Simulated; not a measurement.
**Cd: pressure series**

The parent structure is Cd in the hcp (Mg type) structure (space group P6_3/mmc, No. 194; a = 3.016 Å, c = 5.819 Å).

Cell and atoms are relaxed at each pressure.

Level of theory: PBE, no spin-orbit coupling.

| P (GPa) | V (Å³/atom) |
|---|---|
| -2.00 | 24.431 |
| -1.00 | 23.582 |
| 0.90 | 22.408 |
| 2.09 | 21.790 |
| 4.50 | 20.924 |
| 9.00 | 19.749 |
| 15.00 | 18.569 |
| 22.51 | 17.551 |
| 30.01 | 16.800 |

A third-order Birch–Murnaghan fit to these points gives V₀ = 22.90 Å³/atom, B₀ = 38 GPa and B₀′ = 6.1. At pressure 30 GPa the volume is 73.4 % of V₀.

Load acts through the strain it causes; cell and atoms are relaxed under it. Whether these cells are dynamically stable was not tested. No other phases were tried under pressure.
